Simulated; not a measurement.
```
Co
1.0
    2.49228     0.00000     0.00000
   -1.24614     2.15838     0.00000
    0.00000     0.00000    12.16417
Co
6
Direct
  0.00000   0.00000   0.00000
  0.66667   0.33333   0.16634
  0.33333   0.66667   0.33366
  0.00000   0.00000   0.50000
  0.33333   0.66667   0.66634
  0.66667   0.33333   0.83366
```
Starting moments (μB, in the order of the record's atoms Co Co Co Co Co Co): 1.7 1.7 1.7 1.7 1.7 1.7.

Level of theory: PBE (plane waves to 420 eV, PAW). No spin–orbit coupling. Its k-point mesh 27×27×8, Fermi–Dirac width 0.1 eV.

**Question.** Which polytype is this, and how does it compare with the cubic form?

**Answer.** Co 6H (hcchcc), stacking ACBABC, hexagonality 33 %, space group P6_3/mmc (a stacking that need not occur in nature; started ferromagnetic); -6 meV/atom against 3C, layer spacing over a = 0.8135 (ideal 0.8165).
